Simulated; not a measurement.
**Al: energy against volume**

Al (fcc, Fm-3m, 15.924 Å³/atom at rest, cube axes along x, y and z) under an equal strain ε along all three axes. r2SCAN in a plane-wave DFT program (PAW, default set), 500 eV, 28×28×28 Γ-centred mesh, Fermi-Dirac smearing 0.10 eV; ions are relaxed within the symmetry of each cell.

Here V stands for volume and E for E less E0.

| volume (Å³/atom) | E less E0 (meV/atom) | pressure (GPa) |
|---|---|---|
| 14.988 | 17.26 | 6.39 |
| 15.218 | 9.46 | 4.62 |
| 15.451 | 4.06 | 2.97 |
| 15.686 | 0.95 | 1.43 |
| 15.924 | 0.00 | 0.00 |
| 16.164 | 1.11 | -1.33 |
| 16.407 | 4.16 | -2.57 |
| 16.651 | 9.07 | -3.72 |
| 16.899 | 15.72 | -4.78 |
| 17.401 | ? | ? |

The 9 complete rows are fitted with the third-order Birch-Murnaghan form, a cubic in V^(-2/3), E against V. With u = V^(-2/3) - 0.158, the rows have u = 0.006502, 0.004840, 0.003199, 0.001585, -0.000009, -0.001577, -0.003125, -0.004642, -0.006146. Least squares gives E = -0.002 - 56.1·u + 411904·u² + 768112·u³. Residuals (row less fit): 0.002, -0.003, 0.001, 0.003, 0.001, 0.002, -0.012, 0.013, -0.003; standard error 0.008 (degrees of freedom: 5). Its minimum lies at u = 0.000068, so V0 = (0.158068)^(-3/2) = 15.91. There d²E/du² = 824100 and d³E/du³ = 4609000, so B0 = (4/9) × 15.91^(-7/3) × 824100 × 0.160218 = 92.1 GPa (the last factor turns the table's units into GPa).

Predict the withheld E at V = 17.401 from the fit, and compare with the calculation.

u = -0.009081, so E = -0.002 - 56.1 × (-0.009081) + 411904 × (-0.009081)² + 768112 × (-0.009081)³ = 33.900 meV/atom. The calculation gives 33.90 meV/atom, which the fit meets to the printed digits. The row lies outside the fitted rows, so this is an extrapolation. From the scatter of the fitted rows alone, a prediction at this place has a standard error of 0.034 meV/atom, so the miss is 0.0 times that.

In a metal these values are sensitive to mesh and smearing; energies are taken to zero smearing, stresses follow the free energy. Other structures, which can take over under pressure, weren't tried. Rows are the converged runs of the series near zero and its far end; series whose fitted rows scatter by over a few per cent of the range, as at a crossing or softening among them, aren't shown in this form.
